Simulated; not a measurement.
**How far PBE-D3(BJ) and r2SCAN+rVV10 part for MoTe2, tensor shear ε_yz = −0.45 %**

The reference is MoTe2 in the 2H-MoS2 type structure (space group P6_3/mmc, No. 194; a = 3.497 Å, c = 13.697 Å; layered, stacked along the Cartesian z axis). Axes: x lies along a and z along c of the hexagonal cell.

(Cell as relaxed with PBE-D3(BJ).)

Levels (PAW, earlier PAW set): PBE-D3(BJ) (420 eV, scalar-relativistic without spin-orbit coupling); r2SCAN+rVV10 (500 eV, scalar-relativistic without spin-orbit coupling).

Each level relaxes its own structure.

| base | PBE-D3(BJ) | r2SCAN+rVV10 |
|---|---|---|
| volume per atom | 24.17 Å³ | 25.68 Å³ |
| lattice parameter a | 3.497 Å | 3.542 Å |
| band gap | 0.60 eV | 0.87 eV |

Perturbation: a pure shear with ε_yz = ε_zy = -0.0045; the atoms relax in the strained cell.

```tsv
quantity	PBE-D3(BJ)	r2SCAN+rVV10
stress (xx, yy, zz, yz, xz, xy; compression positive)	(0.00, 0.00, 0.00, 0.28, 0.00, 0.00) GPa	(0.00, 0.00, 0.01, 0.17, 0.00, 0.00) GPa
smallest direct gap	1.03 eV	1.09 eV
band gap	0.60 eV	0.87 eV
shortest interatomic distance	2.714 Å	2.719 Å
```

PBE-D3(BJ)'s smallest direct gap lies 0.051 eV below r2SCAN+rVV10's; PBE-D3(BJ)'s band gap lies 0.27 eV below r2SCAN+rVV10's; PBE-D3(BJ)'s shortest interatomic distance lies 0.005 Å below r2SCAN+rVV10's (0.2 %). Neither level is exact; r2SCAN+rVV10 is the comparison here, not a measurement.

With Te present, leaving out spin-orbit coupling can change the band edges. No phonon test of stability was made. The program warned that a D3 coordination switch lies within reach, so dispersion energies are less smooth here.
